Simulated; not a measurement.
H on the 1x1 (111) surface of fcc Au (the real clean face reconstructs), one in a 2x2 cell, energies for each (29.9 Å²). Energies are against ½ H2(g), without zero-point or thermal terms; each row is named by its start.

The numbers are results of PBE (plane waves to 420 eV, PAW), not measurements.

Model: 17-atom slab, 7.2 Å thick at the start under the adsorbate (thin: gaps and levels are the slab's own), 6x6x1 mesh, Fermi-Dirac 0.1 eV, dipole correction, 8 atoms held, the rest relaxed; each run with such symmetry as its start has; no spin, no spin-orbit, no U, no dispersion correction.

A negative adsorption energy means that the adsorbate is more stable on the surface than in its reference. Heights count from the host atoms within 0.3 Å of the top one.

| starting site | E_ads (eV) | height (Å) | nearest host atom (Å) | bonded to | Δ work function (eV) | lateral drift (Å) |
|---|---|---|---|---|---|---|
| top Au | 0.37 | 1.68 | Au 1.60 | Au | 0.00 | 0.0 |
| hollow Au-Au-Au over Au at depth 2.4 Å | ? | 0.77 | Au 1.89 | 3 Au | -0.04 | 0.0 |
| hollow Au-Au-Au over Au at depth 4.8 Å | 0.17 | 0.75 | Au 1.89 | 3 Au | -0.05 | 0.0 |
| bridge Au-Au (span 2.9 Å) | 0.17 | 0.75 | Au 1.88 | 3 Au | -0.05 | 0.8 |

### Question
What belongs in the gaps?

### Answer

- hollow Au-Au-Au over Au at depth 2.4 Å, E_ads (eV): 0.21
